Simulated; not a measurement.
The starting structures come from a database of crystals and need not be the phases stable at ambient conditions.

 Where the default PAW files enter, the runs use the earlier of the program's two default sets.

Input:

```
CELL_PARAMETERS angstrom
      3.24090     0.00000     0.00000
      0.00000     4.86658     0.00000
      0.00000     0.00000     4.78800
ATOMIC_POSITIONS crystal
  Sn 0.50000 0.50000 0.50000
  Sn 0.00000 0.00000 0.00000
  O  0.00000 0.32104 0.29185
  O  0.00000 0.67896 0.70815
  O  0.50000 0.17896 0.79185
  O  0.50000 0.82104 0.20815
```

Space group of this cell: Pnnm. The cell is taken as given; by r2SCAN its mean pressure is -8.3 GPa.

The numbers are results of r2SCAN (plane waves, PAW), not measurements.

The current runs along the normal of the first two printed vectors; no spin-orbit coupling. Scaled by the factor s: both lengths across the current (ions clamped). Meshes 10×6×6 and 10×6 across the current in all rows.

```tsv
s	mean pressure (GPa)	slowest mid-gap decay constant κ (1/Å)
0.98	-0.1	0.204
1.00	-8.3	0.170
1.02	-14.9	?
```

Problem. Take the slope of the slowest mid-gap decay constant κ against ln s from the two given rows, extrapolate to s = 1.02, and say what the run there gives.

Solution. Slope = (0.204 − 0.170) / ln 0.98 = -1.68 1/Å. The line gives 0.170 + (-1.68) × ln 1.02 = 0.137 1/Å. The run gives 0.137 1/Å, as the line does.
